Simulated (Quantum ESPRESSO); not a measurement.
Troubleshooting Quantum ESPRESSO: a failed run on EuF2 (P1, 3 atoms in the cell). The aim is a self-consistent single point with DFT, PBEsol, plane waves, SSSP 1.1.2 efficiency (PBE) pseudopotentials.

Input:

```fortran
&control
 calculation = 'scf'
 prefix = 'run'
 outdir = './work'
 pseudo_dir = './'
 verbosity = 'high'
 tprnfor = .true.
 tstress = .true.
/
&system
 ibrav = 0
 nat = 3
 ntyp = 2
 ecutwfc = 50
 ecutrho = 400
 occupations = 'smearing'
 smearing = 'gaussian'
 degauss = 0.0073499
 nspin = 2
 starting_magnetization(1) = 0.412
 input_dft = 'pbesol'
 mixing_beta = 0.2
/
&electrons
 conv_thr = 1.0d-10
/
ATOMIC_SPECIES
Eu   151.9640  Eu.GGA-PBE-paw-v1.0.UPF
F     18.9984  f_pbe_v1.4.uspp.F.UPF
ATOMIC_POSITIONS angstrom
Eu   -0.0148754340    0.0172778760    0.0256038300
F     1.4502345480    1.4319336780    1.4326871580
F     4.3606408860    4.3467884460    4.3377090120
K_POINTS automatic
6 6 6  0 0 0
CELL_PARAMETERS angstrom
   0.0000000000     2.8980000000     2.8980000000
   2.8980000000     0.0000000000     2.8980000000
   2.8980000000     2.8980000000     0.0000000000
```

Output (repeated stretches shortened):

```
     This program is part of the open-source Quantum ESPRESSO suite
     for quantum simulation of materials; please cite

 %%%%%%%%%%%%%%%%%%%%%%%%%%%%%%%%%%%%%%%%%%%%%%%%%%%%%%%%%%%%%%%%%%%%%%%%%%%%%%
     Error in routine  read_namelists (1):
      bad line in namelist &system: " mixing_beta = 0.2" (error could be in the previous line)
 %%%%%%%%%%%%%%%%%%%%%%%%%%%%%%%%%%%%%%%%%%%%%%%%%%%%%%%%%%%%%%%%%%%%%%%%%%%%%%

     stopping ...
```

**Question.** Read the log: what does the program object to, and what is the fix?

**Answer.** The fault is a keyword in the wrong namelist. Each namelist knows its own keys alone. To fix it, move `mixing_beta` from `&system` to `&electrons`. The program stopped before any SCF iteration.

An input that runs soundly differs in these lines (not the only fix; some lines may just follow from the change or write a value another way):
```diff
  input_dft = 'pbesol'
- mixing_beta = 0.2
 /
 &electrons
  conv_thr = 1.0d-10
+ mixing_beta = 0.2
 /
```

With that input, the run converged in 22 iterations: free energy E − TS -9966.6031 eV; Fermi level (on the code's own zero) 11.86 eV; pressure -0.71 GPa; largest force (vector length) 0.159 eV/Å; size of the cell's spin moment 6.99 μB (DFT, PBEsol, plane waves, SSSP 1.1.2 efficiency (PBE) pseudopotentials).

On the sound input: the starting cell comes from a database of published, mostly measured structures (it also holds non-ambient and calculated ones), without a prior relaxation at this level. Its atoms were displaced at random from the sites of space group no. 225. With one magnetic atom in the cell only a parallel order is possible. With U or open f shells several self-consistent states can exist. The f electrons are in the valence without U or exact exchange, which can misplace them near the Fermi level. Spin-orbit terms, which matter for f shells, are left out.
